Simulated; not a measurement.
System: spinel ZnAl2O4. Method: r²SCAN (plane waves, PAW).

Output (set-up and result lines):

```
WARN output.stress: scf.convergence.dr2_threshold = 1.6e-8 eV (the default of a walk held to its f_tol) is looser than the 1.4e-9 eV advised for a printed …
Relaxation: its limit of steps is 80 (relax.max_steps)
Crystal: 14 atoms, lattice volume = 137.089 Å³
Basis set: ecut = 560 eV, 4111 PW (Γ), exchange–correlation on 135×135×135 points (27 copies of the dense FFT grid, shifted against one another)
Bands: 56, of which v1, the nominal top of the filled ones, is band 42 counted from 1 (41 counted from 0)
Symmetry: 48 space group operations
Space group: Fd-3m (ITA 227), of the structure as read, at distance tolerance 5.2e-5 Å
k-points: 29 of 512
Functional: x = r2scan, c = r2scan; τ floored in thin density (d = 2e-4 eV/Å³)
SCF iter   1: F=—  HF=-13380.744544 eV  |F-HF|=—  |Δ(HF+E_count)|=         —  Δρ=1.35e-2  dr2=1.54e-1  dr2_τ=6.62e-1
SCF iter   2: F=—  HF=-13381.293668 eV  |F-HF|=—  |Δ(HF+E_count)|=   5.49e-1  Δρ=5.41e-3  dr2=3.18e-2  dr2_τ=1.59e-3
  ...
SCF 1 converged in 7 iterations: F = -13381.284972 eV  dr2 = 4.99e-8
Crystal: 14 atoms, lattice volume = 137.089 Å³
Initial density: handed on by an earlier stage of this run
  ...
SCF iter   1: F=—  HF=-13381.288623 eV  |F-HF|=—  |Δ(HF+E_count)|=         —  Δρ=2.20e-6  dr2=4.04e-9  dr2_τ=1.29e-10
SCF iter   2: F=-13381.288623 eV  HF=-13381.288623 eV  |F-HF|=8.22e-10  |Δ(HF+E_count)|=   2.23e-9  Δρ=8.40e-7  dr2=6.99e-10  dr2_τ=4.36e-11
SCF 5 converged in 2 iterations: F = -13381.288623 eV  dr2 = 6.99e-10
SCF converged after 2 iterations
Free energy (F): -13381.288623 eV
Internal energy: -13381.288623 eV  (E = F + TS)
E sigma→0 (E₀):  -13381.288623 eV
Fermi energy:    8.895409 eV
--- Forces (eV/Å), atoms counted from 1 ---
  atom   1  Al    -0.00000000    -0.00000000     0.00000000
  atom   2  Al     0.00000000    -0.00000000    -0.00000000
  atom   3  Al     0.00000000    -0.00000000     0.00000000
  atom   4  Al     0.00000000     0.00000000     0.00000000
  atom   5  Zn     0.00000000     0.00000000    -0.00000000
  atom   6  Zn     0.00000000     0.00000000     0.00000000
  atom   7  O      0.00019341    -0.00019341     0.00019341
  atom   8  O      0.00019341    -0.00019341    -0.00019341
  atom   9  O      0.00019341     0.00019341    -0.00019341
  atom  10  O     -0.00019341     0.00019341    -0.00019341
  atom  11  O     -0.00019341    -0.00019341    -0.00019341
  atom  12  O      0.00019341     0.00019341     0.00019341
  atom  13  O     -0.00019341     0.00019341     0.00019341
  atom  14  O     -0.00019341    -0.00019341     0.00019341
--- Stress (GPa, compression-positive) ---
       -7.704831      -0.000000       0.000000
       -0.000000      -7.704831      -0.000000
        0.000000      -0.000000      -7.704831
  P = ⅓ Tr σ = -7.7048 GPa (-77.048 kbar)
```

**Question.** Write an input file that could have produced this run (the log leaves some choices open).

**Answer.** Several could match; the one computed here: 
Input:
```yaml
crystal:
  lattice:
    - [0.0, 4.0925229999, 4.0925229999]
    - [4.0925229999, 0.0, 4.0925229999]
    - [4.0925229999, 4.0925229999, 0.0]
  atoms:
    - { symbol: Al, position: [0.625, 0.125, 0.625] }
    - { symbol: Al, position: [0.125, 0.625, 0.625] }
    - { symbol: Al, position: [0.625, 0.625, 0.125] }
    - { symbol: Al, position: [0.625, 0.625, 0.625] }
    - { symbol: Zn, position: [0.0, 0.0, 0.0] }
    - { symbol: Zn, position: [0.25, 0.25, 0.25] }
    - { symbol: O, position: [0.3891494476, 0.8325516571, 0.3891494476] }
    - { symbol: O, position: [0.4174483429, 0.8608505524, 0.8608505524] }
    - { symbol: O, position: [0.3891494476, 0.3891494476, 0.8325516571] }
    - { symbol: O, position: [0.8608505524, 0.4174483429, 0.8608505524] }
    - { symbol: O, position: [0.3891494476, 0.3891494476, 0.3891494476] }
    - { symbol: O, position: [0.8608505524, 0.8608505524, 0.8608505524] }
    - { symbol: O, position: [0.8325516571, 0.3891494476, 0.3891494476] }
    - { symbol: O, position: [0.8608505524, 0.8608505524, 0.4174483429] }
basis:
  ecutwfc: 560
  ecutrho_ratio: 4
  xc_grid: 3
kpoints:
  mp_grid: { grid: [8, 8, 8] }
hamiltonian:
  xc: r2scan
  dispersion: none
  pseudopotentials: { kind: paw }
scf:
  occupations: { method: fermi_dirac, width: 0.01 }
output:
  forces: true
  stress: true
  eigenvalues: true
relax:
  f_tol: 0.004
  escape_saddle: false
  max_steps: 80
```

The cell is one volume of an energy–volume scan, off the minimum.

The PAW data were made under PBE.
